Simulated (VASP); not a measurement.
## Cu3Au: stress against strain

Cu3Au (L1_2, Pm-3m, 12.805 Å³/atom and stress up to 0.07 GPa in the relaxed cell, cube axes along x, y and z) under an equal strain ε along x and y, with z held. PBEsol in VASP (plane waves, PAW), 480 eV, 12×12×12 Γ-centred mesh, Methfessel-Paxton smearing 0.10 eV; ions are relaxed, or left where forces stay under 0.02 eV/Å, within the symmetry of each cell. Stress is positive for a compressed cell.

Here s stands for strain and y for stress xx.

```
strain (%)  stress xx (GPa)
----------  ---------------
-1.50                  5.97
-1.00                  3.88
-0.50                  1.91
0.00                   0.07
0.50                  -1.77
1.00                  -3.38
1.50                  -4.90
3.00                      ?
```

Problem. Using a straight line, estimate the missing y at s = 3.00 from the other rows, showing the fit.

Solution. Means: s 0, y 0.254. About the means, the sum of products is -25.405 and the sum of squares of s is 7.0000; the slope is their ratio. Least squares gives y = 0.254 - 3.6293·s. Residuals (row less fit): 0.272, -0.003, -0.159, -0.184, -0.209, -0.005, 0.290; standard error 0.228 (degrees of freedom: 5). The slope gives the elastic constants C11 + C12 = about 360 GPa. At the withheld row, y = 0.254 - 3.6293 × 3.0 = -10.634 GPa. The calculation gives -9.08 GPa, 1.554 GPa above the prediction (10.3 % of the range of y in the table). The row lies outside the fitted rows, so this is an extrapolation. From the scatter of the fitted rows alone, a prediction at this place has a standard error of 0.356 GPa, so the miss is 4.4 times that.

A polynomial of degree 2 through the 12 other runs of the series gives -8.91 there, so most of the miss is curvature that the fit leaves out. In a metal these values are sensitive to mesh and smearing; energies are taken to zero smearing, stresses follow the free energy. Spin-orbit coupling is left out, which can shift these values for the heavy elements here. Rows are the converged runs of the series near zero and its far end, less any whose ions stayed unrelaxed beside relaxed ones; series whose fitted rows scatter by over a few per cent of the range, as at a crossing or softening among them, aren't shown in this form. Most that stay on the fit to the last digits aren't either.
